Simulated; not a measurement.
Given:

Host crystal: tetragonal ZrO2, with a band gap (PBE, scalar-relativistic without spin-orbit coupling).

End structure of H on the 1x1 (101) surface of tetragonal ZrO2 (a metastable polymorph) (cut with top plane O), one in a 2x1 cell, started at the site 'top O':

```yaml
crystal:
  lattice:
    - [7.24210, 0.00000, 0.00000]
    - [0.00000, 6.40475, 0.00000]
    - [0.00000, 0.00000, 27.00000]
  atoms:
    - { symbol: O, position: [0.25000, 0.49467, 0.35904] }
    - { symbol: O, position: [0.75000, 0.49467, 0.35904] }
    - { symbol: O, position: [0.00000, 0.06303, 0.36570] }
    - { symbol: O, position: [0.50000, 0.06303, 0.36570] }
    - { symbol: Zr, position: [0.00000, 0.67594, 0.39502] }
    - { symbol: Zr, position: [0.50000, 0.67594, 0.39502] }
    - { symbol: Zr, position: [0.25000, 0.20095, 0.38846] }
    - { symbol: Zr, position: [0.75000, 0.20095, 0.38846] }
    - { symbol: O, position: [0.25000, 0.82368, 0.41356] }
    - { symbol: O, position: [0.75000, 0.82368, 0.41356] }
    - { symbol: O, position: [0.00000, 0.38992, 0.42596] }
    - { symbol: O, position: [0.50000, 0.38992, 0.42596] }
    - { symbol: O, position: [0.25000, 0.16448, 0.46710] }
    - { symbol: O, position: [0.75000, 0.16448, 0.46710] }
    - { symbol: O, position: [0.00000, 0.72735, 0.47622] }
    - { symbol: O, position: [0.50000, 0.72735, 0.47622] }
    - { symbol: Zr, position: [0.00000, 0.36305, 0.50207] }
    - { symbol: Zr, position: [0.50000, 0.34840, 0.50187] }
    - { symbol: Zr, position: [0.25142, 0.86843, 0.49826] }
    - { symbol: Zr, position: [0.74858, 0.86843, 0.49826] }
    - { symbol: O, position: [0.25199, 0.49724, 0.52322] }
    - { symbol: O, position: [0.74801, 0.49724, 0.52322] }
    - { symbol: O, position: [0.00000, 0.07309, 0.53191] }
    - { symbol: O, position: [0.50000, 0.04730, 0.53336] }
    - { symbol: O, position: [0.22199, 0.83888, 0.57609] }
    - { symbol: O, position: [0.77801, 0.83888, 0.57609] }
    - { symbol: O, position: [0.00000, 0.40318, 0.59040] }
    - { symbol: O, position: [0.50000, 0.36749, 0.58692] }
    - { symbol: Zr, position: [0.00000, 0.05553, 0.60883] }
    - { symbol: Zr, position: [0.50000, 0.02787, 0.61152] }
    - { symbol: Zr, position: [0.26843, 0.54647, 0.60393] }
    - { symbol: Zr, position: [0.73157, 0.54647, 0.60393] }
    - { symbol: O, position: [0.25557, 0.15791, 0.63705] }
    - { symbol: O, position: [0.74443, 0.15791, 0.63705] }
    - { symbol: O, position: [0.00000, 0.74629, 0.65159] }
    - { symbol: O, position: [0.50000, 0.71499, 0.63947] }
    - { symbol: H, position: [0.00000, 0.75274, 0.68750] }
```

Set-up: 37 atoms, 7.6 Å thick at the start under the adsorbate (thin: gaps and levels are the slab's own); mesh 3x3x1; 0.01 eV smearing; dipole correction on; 16 atoms held, the rest relaxed; symmetry of the start imposed; spin-polarised, ending with about 1.0 μB a cell; orders that need a larger cell were not tried, no spin-orbit, no U, no dispersion correction. At the end it is bonded to O. In PBE it is, or lies within 0.03 eV of, the lowest of the starts that converged.

A negative adsorption energy means that the adsorbate is more stable on the surface than in its reference.

Give the adsorption energy against ½ H2(g) at the level the program with PBE.

936 meV

Predict the change of the step from the bottom to the top vacuum level, against the clean slab from PBE.

-0.92 eV
